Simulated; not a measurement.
**The (110) surface of theta Al2O3 (a metastable polymorph) in its 1x1 cell (cut with top plane Al + 2 O, bottom plane Al + 2 O), outermost plane spacing 0.20 Å in the ideal cut (in the relaxation O ended outermost)**

Calculation: HSE06, at the PBE geometry (plane waves to 420 eV, PAW).

Model: 50-atom slab, Al20O30, 13.7 Å thick at the start, 3x3x1 mesh, Fermi-Dirac 0.025 eV, dipole correction, single point; on the structure that PBE left under its start's symmetry; no spin, no spin-orbit, no U.

```
Property                                                                                      Value
-------------------------------------------------------------------  ------------------------------
surface energy (mean of both faces)                                                       2.34 J/m²
ionisation potential (bulk valence edge below the top vacuum level)                         7.10 eV
gap of the slab on its k-mesh                                                               4.26 eV
highest filled level below the top vacuum level                                             6.53 eV
cost                                                                 around 30 core-minutes (rough)
```
